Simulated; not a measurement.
```
CELL_PARAMETERS angstrom
      4.21027     0.00000     0.00000
     -2.10513     3.64620     0.00000
      0.00000     0.00000    27.56804
ATOMIC_POSITIONS crystal
  In 0.00000 0.00000 0.00000
  P  0.00000 0.00000 0.09387
  In 0.66667 0.33333 0.12505
  P  0.66667 0.33333 0.21863
  In 0.33333 0.66667 0.24987
  P  0.33333 0.66667 0.34345
  In 0.00000 0.00000 0.37485
  P  0.00000 0.00000 0.46869
  In 0.33333 0.66667 0.50003
  P  0.33333 0.66667 0.59382
  In 0.00000 0.00000 0.62517
  P  0.00000 0.00000 0.71901
  In 0.33333 0.66667 0.75020
  P  0.33333 0.66667 0.84378
  In 0.66667 0.33333 0.87502
  P  0.66667 0.33333 0.96859
```

All values below come from PBE (plane waves to 420 eV, PAW). Scalar-relativistic, without spin–orbit coupling; PBE gaps are too small against experiment. Its k-point mesh 9×9×2, Fermi–Dirac width 0.01 eV.

Task: Which polytype is this, and how does it compare with the cubic form?

Result: InP 8H (hcchhhcc), stacking ACBABABC, hexagonality 50 %, space group P3m1 (a stacking that need not occur in nature); +2.7 meV/atom against 3C, layer spacing over a = 0.8185 (ideal 0.8165).
